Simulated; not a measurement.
## zinc-blende BAs (1 1 1) on silicon (1 1 1) (film strained to the substrate, started from cuts of the bulks and a machine-learned relaxation; nearly gapless at this level, with 0.02 eV by band count on the k-point mesh, less than the smearing width; slabs Si30 and As16B16, which can lie off the formulas)

A periodic stack without vacuum, zinc-blende BAs (1 1 1) on silicon (1 1 1) (film strained to the substrate, started from cuts of the bulks and a machine-learned relaxation; nearly gapless at this level, with 0.02 eV by band count on the k-point mesh, less than the smearing width; slabs Si30 and As16B16, which can lie off the formulas): substrate slab Si30, film As16B16, surface cells [[1, -2], [1, 1]] and [[2, 0], [-2, 2]], film strained by -1.5 and -1.5 %, outermost planes Si/Si and B/As as cut, which need not be the usual terminations and can put a slab off its formula.

The start was prepared with a machine-learned potential, and the result is one local minimum, with the in-plane cell held and forces under 0.04 eV/Å; the film can end far from its bulk form.

Level of theory: PBE (plane waves to 420 eV, PAW). Scalar-relativistic, without spin–orbit coupling; the runs are not spin-polarised; PBE gaps are too small against experiment. Its k-point mesh 4×4×1, Fermi–Dirac width 0.05 eV.

| Property | Value |
|---|---|
| interface area | 38.9 Å² |
| period | 26.90 Å |
| heights between the nearest atoms of the two slabs at the two interfaces | 1.95 and 2.34 Å |
| As–Si contacts across the interfaces within 1.22 times the sum of covalent radii | 4, mean 2.49 Å |
| B–Si contacts across the interfaces within 1.22 times the sum of covalent radii | 4, mean 2.12 Å |
| two interfaces | unlike, so that offsets are their mean |

```xyz
62
Lattice="6.6991 0.0001 0.0692 -3.3493 5.8016 -0.0691 -1.9527 1.1268 26.8704" Properties=species:S:1:pos:R:3 pbc="T T T"
Si    -2.9822     5.2039     2.0839
Si     3.7140     1.3356     2.1622
Si     0.3746     3.2678     1.2673
Si    -2.0520     3.2700     1.1565
Si     1.5964     5.3648     1.1827
Si     1.5817     1.1610     1.2074
Si    -0.7528     1.4118     5.1270
Si     2.5017     3.2884     5.1494
Si    -0.7500     5.1708     5.1073
Si    -3.0088     5.2193     4.4170
Si     3.6895     1.3524     4.4985
Si     0.3419     3.2860     4.1097
Si    -1.9058     3.3105     8.2660
Si     1.4066     5.2181     8.2896
Si     1.4017     1.3967     8.3111
Si    -0.8093     1.3703     7.5015
Si     2.5420     3.3021     7.5245
Si    -0.8059     5.2387     7.4806
Si    -3.0802     5.2603    11.2907
Si     3.6193     1.3935    11.3469
Si     0.2663     3.3275    11.6580
Si    -1.9015     3.3271    10.6406
Si     1.3685     5.2070    10.6643
Si     1.3621     1.4337    10.6853
Si    -1.0371     1.1799    14.6325
Si     2.7487     3.3291    14.6623
Si    -1.0032     5.5329    14.6109
Si    -3.1020     5.2747    13.6057
Si     3.5952     1.4082    13.6478
Si     0.2374     3.3472    14.4823
As     0.3109     1.4084    17.3453
As    -1.5340     4.2476    17.3153
As     3.5597     1.4299    17.3726
As     1.8409     4.4289    17.3419
As     0.1456     5.3232    20.1142
As     1.8712     2.4365    20.1313
As    -3.1765     5.3052    20.0901
As    -1.4735     2.3828    20.1149
As     3.5150     3.3608    22.9410
As     1.8203     6.2890    22.9282
As     0.1766     3.4172    22.9033
As    -1.5601     6.3153    22.8710
As     0.0722     1.5538    25.7413
As    -1.5503     4.3815    25.6251
As     3.4298     1.4015    25.7783
As     1.8851     4.3797    25.7433
B      1.9513     6.3912    16.5893
B      3.4184     3.3469    16.6283
B     -1.3739     6.1389    16.5623
B      0.2115     3.3569    16.7162
B     -1.5137     4.3039    19.4128
B      0.2326     1.4313    19.4396
B      1.8350     4.3832    19.4380
B      3.5406     1.4447    19.4569
B      1.8397     2.4352    22.2064
B      0.1354     5.3443    22.2029
B     -1.4894     2.4107    22.2033
B     -3.2041     5.3072    22.1770
B      1.8015     6.3057    25.0226
B      3.5077     3.3615    25.0214
B     -1.5996     6.3143    24.9509
B      0.1570     3.4525    24.9830
```
